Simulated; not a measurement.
Seebeck coefficient (μV/K, mean over directions) of n-type KCl (Fm-3m) against carrier density, PBEsol, rigid bands run with an electronic-structure code. Computed gap 5.10 eV; densities at which minority carriers matter at this gap, or further valleys turn the trend, are left out. Conductivity mass 0.45 mₑ (harmonic mean over directions), N_c = 7.4e18 cm⁻³ at 300 K.

| electron density | 300 K | 500 K |
|---|---|---|
| 1e16 cm⁻³ | -783 | -850 |
| 1e17 cm⁻³ | -585 | -652 |
| 1e18 cm⁻³ | -388 | -454 |
| 3e18 cm⁻³ | -295 | -360 |
| 1e19 cm⁻³ | (withheld) | -260 |
| 3e19 cm⁻³ | (withheld) | (withheld) |
| 1e20 cm⁻³ | -61 | -97 |
| 3e20 cm⁻³ | -31 | -51 |
| 1e21 cm⁻³ | -15 | -24 |

**Question.** Complete the blanks.

**Answer.** 
- 1e19 cm⁻³, 300 K: -198
- 3e19 cm⁻³, 300 K: -121
- 3e19 cm⁻³, 500 K: -174

Rigid bands with a gap fixed in temperature, one relaxation time for all states, no polarons or phonon drag, and whether or not such doping can be reached. Spin-orbit coupling is left out.
